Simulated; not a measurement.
ZnO (P6_3mc), r2SCAN with spin-orbit coupling, rigid bands: Condition of this run: biaxial stress in the c plane of -6.6 GPa (compression positive) (the target of the relaxation). band gap 1.24 eV, N_c = 2.19e18 cm⁻³ and N_v = 7.40e19 cm⁻³ at 300 K, conductivity masses along z (a = (3.34, 0.00, 0.00) Å; b = (-1.67, 2.89, 0.00) Å; c = (0.00, 0.00, 5.03) Å) of 0.214 mₑ (electrons) and 3.33 mₑ (holes). Take k_BT = 0.02585 eV.

Q: Find the intrinsic carrier density and the intrinsic Fermi level.

A: n_i = √(N_c N_v) exp(−E_g/2k_BT) = 1.27e19 × exp(−23.98) = 4.9e8 cm⁻³. The level lies (k_BT/2) ln(N_v/N_c) = 46 meV from mid-gap (positive towards the conduction band). Each 0.1 eV added to the gap lowers n_i by a factor of 6.9.

Q: What thermal injection velocity √(2k_BT/πm) limits a ballistic channel along the direction named?

A: 1.16e7 cm/s for electrons and 2.95e6 cm/s for holes, a ratio of √(m_h/m_e) = 3.94, for dilute carriers.

Q: A film of it is 5 nm thick, with its normal along the direction named. Estimate the confinement energies in an infinite well.

A: ħ²π²/(2m t²) = 0.376 eV·nm²/(m/mₑ × t²) gives 70.3 meV for electrons and 4.52 meV for holes, so the gap would widen to about 1.31 eV. Finite barriers and nonparabolic bands lower this, and with several valleys or bands the heaviest mass along the normal sets the lowest level, not this average.

Rigid, parabolic bands with the computed gap; masses take one relaxation time for all states. Geometry: cell and atoms relaxed with PBEsol.
